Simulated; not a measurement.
**KNbO3, pressure series**

Take KNbO3 in the cubic perovskite structure (space group Pm-3m, No. 221; a = 4.027 Å) as the base.

Cell and atoms are relaxed at each pressure.

Calculations: Kohn–Sham DFT with the PBE functional, run with PAW and 420 eV plane waves, no spin-orbit coupling, earlier PAW set.

```json
[
 {"case": "base", "band gap": "1.53 eV", "density": "4.58 g/cm³"},
 {"case": "pressure −2 GPa", "band gap": "1.51 eV", "density": "4.53 g/cm³"},
 {"case": "pressure −1 GPa", "band gap": "1.52 eV", "density": "4.55 g/cm³"},
 {"case": "pressure 7 GPa", "band gap": "1.61 eV", "density": "4.75 g/cm³"},
 {"case": "pressure 15 GPa", "band gap": "1.68 eV", "density": "4.92 g/cm³"},
 {"case": "pressure 30 GPa", "band gap": "1.79 eV", "density": "5.20 g/cm³"},
 {"case": "pressure 50 GPa", "band gap": "1.90 eV", "density": "5.52 g/cm³"},
 {"case": "pressure 75 GPa", "band gap": "1.99 eV", "density": "5.86 g/cm³"},
 {"case": "pressure 100 GPa", "band gap": "2.07 eV", "density": "6.16 g/cm³"}
]
```

Load acts through the strain it causes; cell and atoms are relaxed under it. Whether these cells are dynamically stable was not tested. Competing high-pressure phases were not computed. Many cubic perovskites are stable only at high temperature; tilts and polar distortions were not tested. This is not the structure that KNbO3 has at room temperature and ambient pressure.
